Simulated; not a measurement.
## Effect of biaxial strain −3.00 %, plane normal [001], relaxed out of plane on HgSe

The parent structure is HgSe in the zinc blende structure (space group F-43m, No. 216; a = 6.2600 Å). Axes: x, y, z lie along the cube axes.

Now apply this change: compressive biaxial strain of 3.00 % in the plane normal to [001], as in epitaxy on a mismatched substrate; the out-of-plane cell vector and the atoms relax.

Calculations: PBE, without spin-orbit coupling. Settings: 13×13×13 k-points, 0.05 eV Fermi–Dirac smearing.

- Volume per atom: 30.07 Å³ (base 30.66 Å³)
- Space group: I-4m2 (No. 119) (base F-43m (No. 216))
- Shortest interatomic distance: 2.696 Å (base 2.711 Å)
- Energy relative to the base (free energy F): +6.5 meV/atom
- Pressure (mean of the normal stresses, compression positive): 0.8 GPa (base 0.0 GPa)
- Band gap: zero (base zero)
- Out-of-plane strain: +4.24 % (rough)

Final structure (turned so that z lies along the plane normal):

```
HgSe
1.0
    4.29368     0.00000     0.00000
    0.00000     4.29368     0.00000
    2.14684    -2.14684     3.26257
Hg Se
1 1
Direct
  0.00000   0.00000   0.00000
  0.25000   0.25000   0.50000
```

Without a gap, meshes like the base's 13×13×13 leave anisotropic stresses uncertain by several tenths of a GPa, and small strain energies with them. With Hg present, leaving out spin-orbit coupling can change the band edges. Stability against distortions was not tested. All final runs are without spin polarisation. A zero or small gap of HgSe can be the functional's error rather than a property of the material.
